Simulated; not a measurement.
A structure of TiS2 on TiS2 (TiS2 octahedral (1T); facing atoms over hollows or bridges) off equilibrium:

```
CELL_PARAMETERS angstrom
      3.37198     0.00000     0.00000
     -1.68599     2.92022     0.00000
      0.00000     0.00000    27.02000
ATOMIC_POSITIONS crystal
  S  0.66667 0.33333 0.33309
  Ti 0.00000 0.00000 0.38601
  S  0.33333 0.66667 0.43893
  S  0.00000 0.00000 0.56107
  Ti 0.33333 0.66667 0.61399
  S  0.66667 0.33333 0.66691
```

Method: PBE+D3(BJ) (plane waves to 420 eV, PAW). Scalar-relativistic, without spin–orbit coupling; the runs are not spin-polarised. Its k-point mesh 15×15×1, Fermi–Dirac width 0.05 eV. A dipole correction is on.

Task: What forces act on the atoms (eV/Å, in the order given)?

Result: 
| atom | Fx | Fy | Fz |
|---|---|---|---|
| S1 | 0.000 | 0.000 | 0.000 |
| Ti2 | 0.000 | 0.000 | 0.059 |
| S3 | 0.000 | 0.000 | 0.046 |
| S4 | 0.000 | 0.000 | -0.046 |
| Ti5 | 0.000 | 0.000 | -0.059 |
| S6 | 0.000 | 0.000 | 0.000 |
